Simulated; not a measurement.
Unnamed-code run on RbMnCuS2 (Imm2, 5 atoms in the cell): self-consistent single point.

Method of the run: LDA (PW92), default PAW files made with PBE (plane waves; the unnamed code).

```yaml
crystal:
  lattice:
    - [-1.99133, 1.99133, 6.82702]
    - [1.99133, -1.99133, 6.82702]
    - [1.99133, 1.99133, -6.82702]
  atoms:
    - { symbol: Rb, position: [0.00366, 0.00366, 0.00000] }
    - { symbol: Mn, position: [0.25000, 0.75000, 0.50000], spin: 4.0 }
    - { symbol: Cu, position: [0.75000, 0.25000, 0.50000] }
    - { symbol: S, position: [0.64997, 0.64997, 0.00000] }
    - { symbol: S, position: [0.35003, 0.35003, 0.00000] }
```
(The spins are starting values, not results.)

Reference input (self-consistent single point, DFT, LDA (PW92), plane waves, default PAW files made with PBE): basis.ecutwfc = 420 eV; kpoints.mp_grid.grid = 5 5 5; hamiltonian.xc = lda; hamiltonian.pseudopotentials = {kind: paw} (the program's default PAW files); magnetization.spin_polarized = true; scf.occupations.method = fermi_dirac; scf.occupations.width = 0.05 eV. This run's input differs from it in these lines:

```diff
@@ -25,3 +25,3 @@
     method: fermi_dirac
-    width: 0.05
+    width: 0.1
 output:
```

Output (repeated stretches shortened):

```
SCF iter   1: F=—  HF=-15310.360452 eV  |F-HF|=—  |Δ(HF+E_count)|=         —  Δρ=6.16e-2 (↑4.15e-2 ↓6.16e-2)  dr2=9.96e0  dr2_m=4.28e-1  M=4.834 μB ∫|m|=4.837 μB  β_m=0.30  ethr=3.10e-3  ⟨swp⟩=7.2  Hψ=8382  notcnv=0
Mixer restart at iter 1: flushing history
all-band conjugate gradients solve this SCF's bands
preconditioner: auto → Kerker (q_TF=auto, 2.437 Å⁻¹)
spin=Collinear: Kerker preconditioning applied to the charge; magnetization (m = ρ↑ − ρ↓) channel mixes plain (no charge-response kernel on spin).
   [... lines left out ...]
SCF iter  13: F=—  HF=-15309.950382 eV  |F-HF|=—  |Δ(HF+E_count)|=   4.23e-8  Δρ=1.40e-6 (↑1.12e-6 ↓1.40e-6)  dr2=8.45e-9  dr2_m=5.56e-11  M=4.926 μB ∫|m|=4.935 μB  β_m=0.98  ethr=4.44e-10  ⟨swp⟩=2.1  Hψ=2653  notcnv=0  defer=49
SCF iter  14: F=-15309.950382 eV  HF=-15309.950382 eV  |F-HF|=9.28e-10  |Δ(HF+E_count)|=   3.64e-9  Δρ=7.03e-7 (↑3.31e-7 ↓7.03e-7)  dr2=1.32e-9  dr2_m=4.56e-11  M=4.926 μB ∫|m|=4.935 μB  ethr=1.54e-11  ⟨swp⟩=7.9  Hψ=7739  notcnv=0
SCF 1 converged in 14 iterations: F = -15309.950382 eV  dr2 = 1.32e-9
Magnetization: 4.9261 μB (29.9631 up, 25.0369 down)
Absolute magnetization: 4.9348 μB (∫|ρ↑−ρ↓|, with the PAW one-centre terms)
Spin contamination: 0.0222 ħ² per cell (⟨S²⟩ above its minimum at these occupations)
Per-site moments (μB): [0.0191, 3.8525, 0.1566, 0.1275, 0.1293]
Free energy (F): -15309.950382 eV
Internal energy: -15309.925972 eV  (E = F + TS)
E sigma→0 (E₀):  -15309.938177 eV
Entropy (-TS):   -0.024410 eV (-4.882 meV/atom)
Fermi energy:    8.237485 eV
--- Forces (eV/Å), atoms counted from 1 ---
  atom   1  Rb    -0.00000000     0.00000000    -0.06742888
   [... lines left out ...]
  atom   5  S     -0.00000000     0.00000000    -0.49559808
--- Stress (GPa, compression-positive) ---
       -5.392171       0.000000      -0.000000
        0.000000      -5.412832       0.000000
       -0.000000       0.000000      -4.386859
  P = ⅓ Tr σ = -5.0640 GPa (-50.640 kbar)
  The stress holds the Pulay correction. Without it, at fixed plane waves, as pw.x and ABINIT print it: P = -5.0889 GPa
```

The run converged in 14 iterations. Against the reference run the free energy drops by 1.4 meV/atom, the pressure goes from -4.91 to -5.06 GPa, the largest force goes from 0.473 to 0.503 eV/Å and the size of the net moment moves little (1.00 to 0.99 μB/atom).

The starting cell comes from a database of computed structures (which also holds hypothetical and non-ambient phases and stackings), without a prior relaxation at this level. Its lattice was rescaled by up to half a per cent. One atom was moved a little off its site on purpose. With one magnetic atom in the cell only a parallel order is possible. With a pressure of about -5 GPa the cell is away from its equilibrium volume at this level. The unnamed code's pressure includes its estimate of the finite-basis (Pulay) stress.

Cost on one core of a shared machine: roughly 30 s.

Keys are those of the unnamed code.
